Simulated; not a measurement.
Convergence test for SiSe2 (Ibam, 6 atoms in the cell)

```
CELL_PARAMETERS angstrom
     -3.41530     4.83272     3.00297
      3.41530    -4.83272     3.00297
      3.41530     4.83272    -3.00297
ATOMIC_POSITIONS crystal
  Si 0.75000 0.75000 0.00000
  Si 0.25000 0.25000 0.00000
  Se 0.37364 0.68927 0.06291
  Se 0.62636 0.31073 0.93709
  Se 0.12636 0.18927 0.31563
  Se 0.87364 0.81073 0.68437
```

Computed with PBE0, default PAW files made with PBE (plane waves).

The starting cell comes from a database of computed structures (which also holds hypothetical and non-ambient phases and stackings), without a prior relaxation at this level. Its lattice was rescaled by a random factor within 2.5 % of one. The program's pressure includes its estimate of the finite-basis (Pulay) stress. The gap read on the mesh still changes from one mesh to the next, so it is not converged in this series.

Held fixed: basis.ecutwfc = 420 eV; hamiltonian.xc = pbe0; hamiltonian.pseudopotentials = {kind: paw} (the program's default PAW files); scf.occupations.method = fermi_dirac; scf.occupations.width = 0.05 eV.

ΔF is the free energy per atom less that of the last row (4 4 4).

The series runs over kpoints.mp_grid.grid = 1 1 1; 2 2 2; 3 3 3; 4 4 4.

**Question.** From which setting on does the largest force stay within 0.01 eV/Å of the last one?

**Answer.** From kpoints.mp_grid.grid = 3 3 3 on; the one before it is off by 0.053 eV/Å. Only the last setting checks this, so the series should go further.

```json
[
 {"kpoints.mp_grid.grid": "1 1 1", "ΔF (meV/atom)": "-71.7", "pressure (GPa)": "-3.29", "largest force (eV/Å)": "0.644", "gap on the mesh (eV)": "4.995", "k-points": "1", "iterations": "19"},
 {"kpoints.mp_grid.grid": "2 2 2", "ΔF (meV/atom)": "6.7", "pressure (GPa)": "-2.70", "largest force (eV/Å)": "0.859", "gap on the mesh (eV)": "3.511", "k-points": "5", "iterations": "19"},
 {"kpoints.mp_grid.grid": "3 3 3", "ΔF (meV/atom)": "-0.44", "pressure (GPa)": "-2.81", "largest force (eV/Å)": "0.915", "gap on the mesh (eV)": "3.847", "k-points": "8", "iterations": "20"},
 {"kpoints.mp_grid.grid": "4 4 4", "ΔF (meV/atom)": "0.00", "pressure (GPa)": "-2.79", "largest force (eV/Å)": "0.912", "gap on the mesh (eV)": "3.503", "k-points": "18", "iterations": "20"}
]
```

The gap is read on the k-point mesh of the run and can differ from the gap over the whole zone at this level.

Keys are those of the program.
